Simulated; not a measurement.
The reference is Se (space group P3_121, No. 152; a = 4.529 Å, c = 5.042 Å; made of chains).

(Cell as relaxed with PBE.)

Levels (PAW, earlier PAW set): PBE (420 eV, no spin-orbit coupling); PBEsol (420 eV, scalar-relativistic without spin-orbit coupling).

Each level relaxes its own structure.

```tsv
quantity	PBE	PBEsol
volume per atom	29.86 Å³	[?]
lattice parameter a	4.529 Å	[?]
lattice parameter c	5.042 Å	[?]
band gap	1.04 eV	[?]
gap character	indirect, L → H	[?]
electron mass (principal values)	0.16, 0.37, 0.37 mₑ	[?]
```

**Question.** Predict the PBEsol column.

**Answer.** 
- volume per atom, PBEsol: 24.11 Å³
- lattice parameter a, PBEsol: 4.039 Å
- lattice parameter c, PBEsol: 5.120 Å
- band gap, PBEsol: 0.39 eV
- gap character, PBEsol: indirect, L–H (83 % along) → H
- electron mass (principal values), PBEsol: 0.087 mₑ

PBE's volume per atom lies 5.75 Å³ above PBEsol's (23.8 %); PBE's lattice parameter a lies 0.490 Å above PBEsol's (12.1 %); PBE's lattice parameter c lies 0.078 Å below PBEsol's (1.5 %); PBE's band gap lies 0.642 eV above PBEsol's; they disagree on the gap character. The two levels end in clearly different cell shapes (a soft spacing or a collapse), which may drive these differences. Neither level is exact; PBEsol is the comparison here, not a measurement.

Effective masses come from finite differences of ±0.01 Å⁻¹. One number stands for values within 4 % of each other. Whether these cells are dynamically stable was not tested. No dispersion term is included, though the crystal is made of chains, and the spacing between them depends strongly on the functional: PBE holds them too far apart, while PBEsol pulls them too close together.
